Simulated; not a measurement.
The starting structures come from a database of crystals and need not be the phases stable at ambient conditions.

By PBEsol, the system below comes out a metal.

The ballistic (Sharvin) conductance counts the channels at the Fermi level: G/A = (e²/h) × channels of both spins per area.

Input:

```yaml
crystal:
  lattice:
    - [3.55027, 0.00000, 0.00000]
    - [0.00000, 3.55027, 0.00000]
    - [0.00000, 0.00000, 3.55027]
  atoms:
    - { symbol: Ta, position: [0.00000, 0.00000, 0.00000] }
    - { symbol: Co, position: [0.00000, 0.50000, 0.50000] }
    - { symbol: Co, position: [0.50000, 0.00000, 0.50000] }
    - { symbol: Co, position: [0.50000, 0.50000, 0.00000] }
```

Space group of this cell: Pm-3m, Cu3Au type. The cell is strained (all lengths scaled by 0.98); by PBEsol its mean pressure is 9.6 GPa.

Signs of the converged moments (0: under 0.4 μB), in the order of the atoms: 0 0 0 0.

The current flows along the normal of the first two printed cell vectors, the (001) plane of the conventional cell. No spin-orbit coupling; the value is a mean over 0.1 eV about the Fermi level. The run is spin-polarised; it started from ferromagnetic moments on Co, which vanished, so the value is for a non-magnetic state. Other magnetic orders were not compared.

Q: Estimate the ballistic conductance per area that the program with PBEsol returns for this system.

A: 0.83 × 10¹⁵ S/m² for both spins.
